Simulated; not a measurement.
Surface energy of the (111) surface of monoclinic ZrO2 in its 1x1 cell (cut with top plane 2 O, bottom plane 2 O), outermost plane spacing 0.23 Å in the ideal cut, worked from total energies, which count from the potentials' own zero.

All values below come from PBE (plane waves to 420 eV, PAW).

Model: 60-atom slab, O40Zr20, 13.8 Å thick at the start, 4x4x1 mesh, Fermi-Dirac 0.025 eV, dipole correction, all atoms relaxed; symmetry of the start imposed; no spin, no spin-orbit, no U.

```json
[
 {"quantity": "slab, O40Zr20", "value": "-106473.8249 eV"},
 {"quantity": "bulk cell, O8Zr4, on the slab's in-plane mesh", "value": "-21296.1358 eV"},
 {"quantity": "area of one face", "value": "50.494 Å²"}
]
```

Task: What surface energy follows, as the mean over the slab's two faces?

Result: the slab holds N = 5 bulk cells, so E(slab) − N·E(bulk) = 6.854 eV. Divided by 2A = 100.99 Å² this is 67.9 meV/Å², and with 1 eV/Å² = 16.02 J/m², γ = 1.09 J/m².
